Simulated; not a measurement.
We consider stishovite (SiO2), described by RPBE (plane waves, PAW).

Run with plane-wave cutoff 520 eV, 8×8×12 k mesh (along the axes of the cell as run), Fermi–Dirac smearing 0.01 eV, scalar-relativistic PAW data made under PBE.

The cell has the measured lattice parameters. Conventional cell: a = 4.1790 Å, b = 4.1790 Å, c = 2.6649 Å, α = 90.00°, β = 90.00°, γ = 90.00°.

```
O2Si
1.0
    4.17900     0.00000     0.00000
    0.00000     4.17900     0.00000
    0.00000     0.00000     2.66490
Si O
2 4
Direct
  0.00000   0.00000   0.00000
  0.50000   0.50000   0.50000
  0.30566   0.30566   0.00000
  0.80566   0.19434   0.50000
  0.19434   0.80566   0.50000
  0.69434   0.69434   0.00000
```

Q: List the 20 lowest band energies at Γ above −25 eV (eV, relative to the valence band maximum), grouping those that round alike.

A: At Γ: -22.62, -19.03 (×2), -18.77, -10.89, -6.42 (×2), -6.20, -5.35, -5.07, -3.11 (×2), -2.48, -0.88 (×2), 0.00, 5.69, 6.88, 8.64 (×2).

Note: cell and atoms aren't relaxed at this level (largest force 0.05 eV/Å, pressure 16.7 GPa).
